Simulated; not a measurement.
How far PBE and PBEsol part for WO3, uniaxial strain ε_yy = −1.82 %

Start from WO$_{3}$ (space group P4/nmm, No. 129; a = 5.343 Å, c = 4.015 Å). Axes: x, y, z lie along a, b, c of the conventional cell.

(Cell as relaxed with PBE.)

Levels (PAW): PBE (420 eV, without spin-orbit coupling); PBEsol (420 eV, scalar-relativistic without spin-orbit coupling).

Each level relaxes its own structure.

```tsv
base	PBE	PBEsol
volume per atom	14.33 Å³	13.89 Å³
lattice parameter a	5.343 Å	5.315 Å
band gap	0.62 eV	0.57 eV
```

Now apply this change: uniaxial strain ε_yy = −1.82 %, all other strain components held at zero; the atoms relax in the strained cell.

```tsv
quantity	PBE	PBEsol
stress (xx, yy, zz, yz, xz, xy; compression positive)	(3.39, 6.05, 1.51, 0.00, 0.00, 0.00) GPa	…
shortest interatomic distance	1.749 Å	…
band gap	0.63 eV	…
```

Question: What does PBEsol give?

Answer: 
- stress (xx, yy, zz, yz, xz, xy; compression positive), PBEsol: (3.72, 6.39, 1.81, 0.00, 0.00, 0.00) GPa
- shortest interatomic distance, PBEsol: 1.750 Å
- band gap, PBEsol: 0.58 eV

PBE's band gap lies 0.05 eV above PBEsol's. Neither level is exact; PBEsol is the comparison here, not a measurement.

Spin-orbit coupling, missing from the scalar runs, can matter with W. No phonon test of stability was made.
